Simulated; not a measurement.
**What biaxial strain −4.06 %, plane normal [001], relaxed out of plane does to hypothetical Fm-3m WGe2**

Take WGe$_{2}$ (space group Fm-3m, No. 225; a = 6.0806 Å; a hypothetical phase, not in the database extracts checked; relaxed with 0.1 eV smearing) as the base. Axes: x, y, z lie along the cube axes.

Modification: compressive biaxial strain of 4.06 % in the plane normal to [001], as in epitaxy on a mismatched substrate; the out-of-plane cell vector and the atoms relax.

The values are results of r2SCAN (PAW; 500 eV plane waves; without spin-orbit coupling), earlier PAW set, not measurements. Settings: 16×16×16 k-points, 0.1 eV Fermi–Dirac smearing.

The volume per atom rises by 1.05 Å³ to 19.79 Å³ and the shortest interatomic distance increases by 0.068 Å (2.633 Å → 2.701 Å). The energy drops by 64 meV/atom and the pressure (mean of the normal stresses, compression positive) goes from zero to -9.0 GPa. The band gap is still zero and the out-of-plane strain is +14.76 %. The ratio −ε⊥/ε∥ comes out as 3.64 and the mean in-plane stress (compression positive) amounts to -13.6 GPa.

Final structure (turned so that z lies along the plane normal):

```xyz
3
Lattice="4.1251 0.0000 0.0000 0.0000 4.1251 0.0000 2.0625 -2.0625 3.4890" Properties=species:S:1:pos:R:3 pbc="T T T"
W      0.0000     0.0000     0.0000
Ge     4.1251     2.0625     1.7445
Ge     2.0625     0.0000     1.7445
```

Stability against distortions was not tested. The final runs are not spin-polarised. Under biaxial strain −4.06 %, plane normal [001], relaxed out of plane the cell ends below the base's energy and under in-plane tension, although it was compressed in the plane. It stretched far along the normal into a lower-energy tetragonal structure (I4/mmm), with the atoms still on their symmetry sites. The base is thus not the lowest-energy structure at this level, and the ratio −ε⊥/ε∥ describes this large change of shape, not the base's linear elastic response. WGe2 has a high density of states at the Fermi level and may be magnetic at this level.
